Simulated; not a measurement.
## Effect of uniaxial stress, 1 GPa tension along x on PbS

Base system: PbS in the rock salt structure (space group Fm-3m, No. 225; a = 5.903 Å). Axes: x, y, z lie along the cube axes.

The change: uniaxial stress, 1 GPa tension along x, with the cell and atoms free to relax against it.

The values are results of PBEsol (plane waves to 420 eV, PAW, spin-orbit coupling left out), earlier PAW set, not measurements. k-mesh 10×10×10 (Γ-centred); smearing 0.05 eV (Fermi–Dirac).

| quantity | base | changed | shift |
|---|---|---|---|
| volume per atom | 25.71 Å³ | 25.86 Å³ | +0.15 Å³ |
| space group | Fm-3m (No. 225) | I4/mmm (No. 139) | – |
| shortest interatomic distance | 2.951 Å | 2.949 Å | -0.002 Å |
| energy relative to the base (free energy F) | 0 meV/atom | +0.6 meV/atom | +0.6 meV/atom |
| band gap | 0.20 eV | 0.22 eV | +0.02 eV |
| gap character | direct at L | direct at N (L in the base's zone) | – |
| electron mass | 0.074 mₑ along k, 0.15 mₑ across (at L) | 0.080 mₑ along k, 0.15 mₑ across (at L) | – |
| valley order (the lowest conduction-band minima on the path, energy above the VBM, named in the base's zone) | L along ⟨111⟩ 0.20 eV; a point along ⟨110⟩, about 0.7 Å⁻¹ from Γ 1.15 eV | L along [111] 0.22 eV; a point along [011], about 0.7 Å⁻¹ from Γ 1.16 eV | – |
| strain response (xx, yy, zz) | – | (+0.72, −0.07, −0.07) % | – |

Final structure:

```
CELL_PARAMETERS angstrom
      0.00000     2.94937     2.94937
      2.97272     0.00000     2.94937
      2.97272     2.94937     0.00000
ATOMIC_POSITIONS crystal
  S  0.00000 0.00000 0.00000
  Pb 0.50000 0.50000 0.50000
```

Spin-orbit coupling, missing from the scalar runs, can matter with Pb. Masses are band curvatures over ±0.01 Å⁻¹ around the edge. Along k means along the line from Γ to the band edge. Stability under load was not tested beyond the relaxation. A zero or small gap of PbS can be the functional's error rather than a property of the material. Labels are those of the standard path for the cell's own space group.

The program is a quantum-chemistry and plane-wave code.
